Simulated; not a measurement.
A junction of SrHfO3 and SrSnO3 (cubic perovskite type) with the (001) plane, the lattice of KTaO3, like interfaces with one more closing plane of SrHfO3 has a valence offset of -0.29 eV and a conduction offset of -2.51 eV (SrSnO3 less SrHfO3; cell Sr8O24Hf5Sn3).

Plane-wave PAW runs of the program at 420 eV without spin–orbit coupling: superlattices relaxed at PBE give the line-up of the potential, and HSE06 the edges of the strained bulks, on coarser meshes and at the points of PBE's edges. Conduction edges are the lowest valleys, and lattices are PBE's, which mostly lie over measured ones. Materials are held in the type named, stable or not.

The perovskites are held untilted by symmetry.

The pair is picked from cases where an offset moves by 0.05 eV or more; larger jumps than 0.2 eV per 1 % of strain, or 0.6 eV, are left out as doubtful line-ups.

Task: How do they change on going to the lattice of SrHfO3, all else kept?

Result: The valence offset stays within 0.05 eV, at -0.25 eV, and the conduction offset moves by -0.60 eV to -3.11 eV.
